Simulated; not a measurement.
Take Sb (space group I4_132, No. 214; a = 8.093 Å; a hypothetical phase, not in the database extracts checked; relaxed with 0.1 eV smearing) as the base. Axes: x, y, z lie along the cube axes.

(Cell as relaxed with PBE.)

Levels (PAW): PBE (420 eV, no spin-orbit coupling); PBEsol (420 eV, spin-orbit coupling left out).

Each level relaxes its own structure.

```tsv
base	PBE	PBEsol
volume per atom	66.27 Å³	63.57 Å³
lattice parameter a	809.3 pm	798.2 pm
band gap	zero	zero
```

It is then changed as follows: compressive biaxial strain of 0.61 % in the plane normal to [001], as in epitaxy on a mismatched substrate; the out-of-plane cell vector and the atoms relax.

```tsv
quantity	PBE	PBEsol
energy relative to the base (free energy F)	-0.1 meV/atom	___
shortest interatomic distance	285.6 pm	___
mean in-plane stress (compression positive)	0.0 GPa	___
```

### Question
What does PBEsol give?

### Answer

- energy relative to the base (free energy F), PBEsol: -0.1 meV/atom
- shortest interatomic distance, PBEsol: 281.8 pm
- mean in-plane stress (compression positive), PBEsol: 0.0 GPa

PBE's shortest interatomic distance lies 3.8 pm above PBEsol's (1.3 %); the two agree on the energy relative to the base and in-plane stress. Neither level is exact; PBEsol is the comparison here, not a measurement.

At both levels the strained cell lies marginally below the cubic one and bears almost no in-plane stress, so the cubic cell is very soft, perhaps unstable, against this tetragonal strain. So small an energy difference, from one k-mesh, doesn't settle which. Stability against other distortions was not tested.
